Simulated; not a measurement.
YN (model structure, started from the GeS type, Fm-3m, No. 225, 8 atoms in the cell) was calculated with LDA (PAW).

Numerical settings: plane-wave cutoff 520 eV, 4×10×10 k mesh (along the axes of the cell as run), Fermi–Dirac smearing 0.01 eV, scalar-relativistic PAW data made under PBE.

Cell (relaxed at this level):

YN is modelled in the cubic space group Fm-3m (No. 225), the rock salt structure, Pearson symbol cF8. Lattice parameters: a = b = c = 4.820 Å, α = β = γ = 90.00°. Y on 4a is coordinated by 6 N at 2.410 Å (octahedral). N on 4b is coordinated by 6 Y at 2.410 Å (octahedral). (Neighbours: up to the widest gap in distance over summed covalent radii, below 1.35, at either atom; cation-cation and far metal-metal contacts left out.)

Task: Predict the band gap and bulk modulus B0.

Result: 
* **band gap**: 0.02 eV (under three smearing widths, so not firm)
* **bulk modulus B0**: 182 GPa

Note: the bulk modulus is −V dP/dV from two relaxed cells at ±2 % in volume.

Spin–orbit coupling is not included; it can close the smallest gap of 0.02 eV.

Computed values are for the static lattice.

A model structure was made by putting elements into a prototype or built by hand; here it ended with the formula and space group of a phase in our tables.
